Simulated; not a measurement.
## Response to strain in Lu

The reference is Lu in the hcp (Mg type) structure (space group P6_3/mmc, No. 194; relaxed with 0.1 eV smearing).

```xyz
2
Lattice="3.5062 0.0000 0.0000 -1.7531 3.0364 0.0000 0.0000 0.0000 5.4820" Properties=species:S:1:pos:R:3 pbc="T T T"
Lu     1.7531     1.0121     4.1115
Lu     0.0000     2.0243     1.3705
```

Strains are applied to the cell and any free atomic positions relax.

Method: PBE (PAW, without spin-orbit coupling).

Notes on the quantities. energy relative to the base: free energy F; pressure: mean of the normal stresses, compression positive.

| change | energy relative to the base | pressure | volume per atom |
|---|---|---|---|
| base | 0 meV/atom | 0.0 GPa | 29.18 Å³ |
| isotropic strain −3.00 % | +36 meV/atom | 4.9 GPa | 26.63 Å³ |
| isotropic strain −2.50 % | +25 meV/atom | 4.0 GPa | 27.05 Å³ |
| isotropic strain −2.00 % | +16 meV/atom | 3.1 GPa | 27.47 Å³ |
| isotropic strain −0.50 % | +1.0 meV/atom | 0.7 GPa | 28.75 Å³ |
| isotropic strain +0.50 % | +0.9 meV/atom | -0.7 GPa | 29.62 Å³ |
| isotropic strain +1.00 % | +3.7 meV/atom | -1.3 GPa | 30.07 Å³ |
| isotropic strain +1.50 % | ___ | ___ | 30.51 Å³ |
| isotropic strain +2.50 % | +22 meV/atom | -3.0 GPa | 31.43 Å³ |
| isotropic strain +3.00 % | +31 meV/atom | -3.5 GPa | 31.89 Å³ |

Question: Some entries are withheld; estimate them.

Answer: 
- isotropic strain +1.50 %, energy relative to the base: +8.2 meV/atom
- isotropic strain +1.50 %, pressure: -1.9 GPa

Whether these cells are dynamically stable was not tested.
